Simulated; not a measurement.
A 97-atom cell of Zn interstitial in monoclinic HfO2, charge 0, off equilibrium (a step of a relaxation). Calculation: PBE, PAW (plane waves to 420 eV). 2×2×2 shifted k-points, no spin polarisation. The relaxation began from the geometry relaxed at the charge before, with small random moves. Other starts of this defect can end lower.

```
97
Lattice="10.323 0.000 0.003 0.000 10.424 0.000 -1.800 0.000 10.552" Properties=species:S:1:pos:R:3 pbc="T T T"
Hf     1.288     0.262     1.010
Hf     0.759     2.377     3.776
Hf     3.456     2.821     1.478
Hf     3.021     5.000     4.171
O     -0.448     0.900     4.535
O     -0.197     1.595     1.992
O      1.438     3.880     5.140
O      1.816     3.958     2.484
O      2.320     1.278     2.743
O      3.065     1.276     0.027
O      4.162     3.485     3.430
O      4.693     4.330     0.798
Hf     0.339     0.215     6.381
Hf    -0.031     2.365     8.977
Hf     2.599     2.820     6.794
Hf     2.191     5.006     9.411
O     -1.239     0.726     9.613
O     -0.855     1.722     7.123
O      0.639     4.035    10.362
O      1.022     3.932     7.756
O      1.533     1.227     7.966
O      1.919     1.348     5.373
O      3.358     3.491     8.696
O      3.779     4.328     6.065
Hf     1.283     5.567     1.102
Hf     0.780     7.622     3.746
Hf     3.490     8.085     1.542
Hf     3.006    10.211     4.163
O     -0.419     6.118     4.487
O      0.041     6.961     1.849
O      1.432     9.097     5.154
O      1.898     9.175     2.511
O      2.381     6.497     2.764
O      2.841     6.620     0.120
O      4.237     8.732     3.444
O      4.705     9.515     0.779
Hf     0.345     5.434     6.378
Hf    -0.107     7.608     9.007
Hf     2.591     8.035     6.813
Hf     2.158    10.190     9.415
O     -1.322     6.117     9.785
O     -0.865     6.912     7.123
O      0.551     9.101    10.422
O      0.995     9.130     7.787
O      1.477     6.471     8.028
O      1.926     6.562     5.396
O      3.360     8.683     8.698
O      3.769     9.535     6.072
Hf     6.386     0.217     1.094
Hf     5.877     2.393     3.779
Hf     8.438     2.807     1.656
Hf     8.181     5.009     4.215
O      4.718     0.893     4.489
O      5.189     1.719     1.838
O      6.587     3.864     5.186
O      6.971     3.982     2.572
O      7.468     1.290     2.814
O      7.984     1.344     0.158
O      9.337     3.500     3.489
O      9.808     4.335     0.880
Hf     5.497     0.211     6.391
Hf     5.066     2.375     9.026
Hf     7.740     2.823     6.842
Hf     7.277     4.997     9.464
O      3.908     0.847     9.713
O      4.325     1.726     7.103
O      5.691     3.867    10.471
O      6.157     3.949     7.815
O      6.648     1.264     8.058
O      7.062     1.341     5.424
O      8.494     3.497     8.765
O      8.932     4.334     6.110
Hf     6.388     5.467     1.114
Hf     5.947     7.602     3.747
Hf     8.636     8.072     1.546
Hf     8.179    10.208     4.206
O      4.748     6.103     4.473
O      5.197     6.946     1.849
O      6.596     9.082     5.165
O      7.055     9.183     2.530
O      7.540     6.493     2.776
O      8.008     6.551     0.139
O      9.381     8.717     3.464
O      9.843     9.537     0.807
Hf     5.502     5.425     6.383
Hf     5.074     7.601     9.016
Hf     7.744     8.030     6.825
Hf     7.309    10.184     9.462
O      3.881     6.126     9.768
O      4.309     6.913     7.114
O      5.701     9.074    10.447
O      6.157     9.153     7.797
O      6.647     6.462     8.044
O      7.077     6.552     5.410
O      8.467     8.650     8.724
O      8.934     9.528     6.099
Zn     0.704     2.824     0.695
```

Problem. Which atoms (counted from 1) feel the largest forces, and how much energy is released by the end of this relaxation?

Solution. 
```
atom     Fx     Fy     Fz  size (eV/Å)
----  -----  -----  -----  -----------
O6    -0.13  -0.17   0.17         0.27
O19    0.20   0.06  -0.13         0.24
Hf14  -0.08   0.09   0.21         0.24
```
Relaxation lowers the energy by 0.047 eV.
